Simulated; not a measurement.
A set of cells, compared by their work function (top / bottom face where they differ).

Cell A: a slab of Rh (fcc, Fm-3m) cut along (111), 33 atoms, hexagonal cell of 5.42 Å (25.4 Å²), symmetry P3m1, 16.7 Å thick under 16 Å of vacuum, in-plane vectors held at the crystal's; planes from bottom to top: Rh4 × 8 | O; added, foreign or displaced atoms, above the top plane: O bound to 3 Rh at 2.00 Å; spin state with PBE: run without spin, k-point mesh 8×8×1.
```yaml
crystal:
  lattice:
    - [5.41916, 0.00000, 0.00000]
    - [2.70958, 4.69313, 0.00000]
    - [0.00000, 0.00000, 32.78483]
  atoms:
    - { symbol: Rh, position: [0.83344, 0.33328, 0.24535] }
    - { symbol: Rh, position: [0.33328, 0.33328, 0.24535] }
    - { symbol: Rh, position: [0.83333, 0.83333, 0.24533] }
    - { symbol: Rh, position: [0.33328, 0.83344, 0.24535] }
    - { symbol: Rh, position: [0.99992, 0.99992, 0.31142] }
    - { symbol: Rh, position: [0.50016, 0.99992, 0.31142] }
    - { symbol: Rh, position: [0.99992, 0.50016, 0.31142] }
    - { symbol: Rh, position: [0.50000, 0.50000, 0.31148] }
    - { symbol: Rh, position: [0.16667, 0.16667, 0.37853] }
    - { symbol: Rh, position: [0.66670, 0.16660, 0.37855] }
    - { symbol: Rh, position: [0.16660, 0.66670, 0.37855] }
    - { symbol: Rh, position: [0.66670, 0.66670, 0.37855] }
    - { symbol: Rh, position: [0.83303, 0.33349, 0.44632] }
    - { symbol: Rh, position: [0.33349, 0.33349, 0.44632] }
    - { symbol: Rh, position: [0.83333, 0.83333, 0.44620] }
    - { symbol: Rh, position: [0.33349, 0.83303, 0.44632] }
    - { symbol: Rh, position: [0.99987, 0.99987, 0.51385] }
    - { symbol: Rh, position: [0.50025, 0.99987, 0.51385] }
    - { symbol: Rh, position: [0.99987, 0.50025, 0.51385] }
    - { symbol: Rh, position: [0.50000, 0.50000, 0.51394] }
    - { symbol: Rh, position: [0.16667, 0.16667, 0.58153] }
    - { symbol: Rh, position: [0.66648, 0.16704, 0.58151] }
    - { symbol: Rh, position: [0.16704, 0.66648, 0.58151] }
    - { symbol: Rh, position: [0.66648, 0.66648, 0.58151] }
    - { symbol: Rh, position: [0.83289, 0.33356, 0.64829] }
    - { symbol: Rh, position: [0.33356, 0.33356, 0.64829] }
    - { symbol: Rh, position: [0.83333, 0.83333, 0.64947] }
    - { symbol: Rh, position: [0.33356, 0.83289, 0.64829] }
    - { symbol: Rh, position: [0.99603, 0.99603, 0.71728] }
    - { symbol: Rh, position: [0.50793, 0.99603, 0.71728] }
    - { symbol: Rh, position: [0.99603, 0.50793, 0.71728] }
    - { symbol: Rh, position: [0.50000, 0.50000, 0.71437] }
    - { symbol: O, position: [0.16667, 0.16667, 0.75383] }
```

Cell B: a slab of Rh (fcc, Fm-3m) cut along (111), 9 atoms, hexagonal cell of 2.71 Å (6.4 Å²), symmetry P3m1, 16.7 Å thick under 16 Å of vacuum, in-plane vectors held at the crystal's; planes from bottom to top: Rh × 8 | O; added, foreign or displaced atoms, above the top plane: O bound to 3 Rh at 1.95 Å; spin state with PBE: run without spin, k-point mesh 20×20×1.
```xyz
9
Lattice="2.7096 0.0000 0.0000 1.3548 2.3466 0.0000 0.0000 0.0000 32.7848" Properties=species:S:1:pos:R:3 pbc="T T T"
Rh     2.7096     1.5644     8.0390
Rh     0.0000     0.0000    10.2093
Rh     1.3548     0.7822    12.4066
Rh     2.7096     1.5644    14.6282
Rh     0.0000     0.0000    16.8382
Rh     1.3548     0.7822    19.0506
Rh     2.7096     1.5644    21.2508
Rh     0.0000     0.0000    23.5732
O      1.3548     0.7822    24.7350
```

Computed with an electronic-structure code (plane waves, PAW), the program's default PAW set, cutoff 420 eV, 500 eV for r2SCAN. The structures are at rest with PBE, within the held lattices; other levels are single points on them. Neutral cells; Fermi-Dirac smearing of at most 0.10 eV in the solids, energies taken to zero width. The lattices are those relaxed with PBE, so at other levels the solids can be strained, which adds to the spread. Larger cells are relaxed from a start prepared with the learned potential CHGNet, on a coarser mesh till forces fall under 0.03 eV/Å, which some starts already meet. No structure search was made; lower ones may exist. The d electrons get no Hubbard U. No correction for cell size. The runs are scalar-relativistic, without spin-orbit coupling. A dispersion term ran beside these levels; it doesn't touch the electrons. Vacuum level less Fermi level; the slabs are metallic.

Give the work function (top / bottom face where they differ) (eV) at the level r2SCAN, cell by cell.


```
system       r2SCAN
------  -----------
A       5.74 / 5.14
B       6.77 / 5.13
```

With r2SCAN the top face's value of B exceeds that of A by 1.03 eV.

And at the other levels?


| system | PBE |
|---|---|
| A | 5.64 / 5.15 |
| B | 6.40 / 5.14 |

With PBE the top face's value of B exceeds that of A by 0.76 eV.

The program is a quantum-chemistry and plane-wave code.
